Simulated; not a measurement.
What Zn → Cd does to ZnTe

The parent structure is ZnTe in the zinc blende structure (space group F-43m, No. 216; a = 6.1134 Å).

The change: every Zn is replaced by Cd; the structure is relaxed again.

Computed with r2SCAN (plane waves to 500 eV, PAW, no SOC). k-mesh 9×9×9 (Γ-centred); smearing 0.05 eV (Fermi–Dirac).

The volume per atom rises by 6.69 Å³, from 28.56 Å³ to 35.25 Å³ and the lattice parameter a increases by 0.4442 Å to 6.558 Å. The shortest interatomic distance grows by 0.1923 Å to 2.840 Å and the band gap falls by 0.62 eV, from 1.79 eV to 1.17 eV. The gap character remains direct at Γ and the width of the top valence band falls by 0.547 eV (2.63 eV → 2.09 eV). The electron mass goes from 0.11 mₑ (at Γ) to 0.090 mₑ (at Γ).

Final structure:

```
CdTe
1.0
    0.00000     3.27881     3.27881
    3.27881     0.00000     3.27881
    3.27881     3.27881     0.00000
Te Cd
1 1
Direct
  0.75000   0.75000   0.75000
  0.00000   0.00000   0.00000
```

Cost of the whole job for the changed cell (relaxation, final SCF and bands): roughly 110 core-seconds.

Spin-orbit coupling, missing from the scalar runs, can matter with Te. Effective masses come from finite differences of ±0.01 Å⁻¹. Whether these cells are dynamically stable was not tested.

The program is a code for electronic structure.
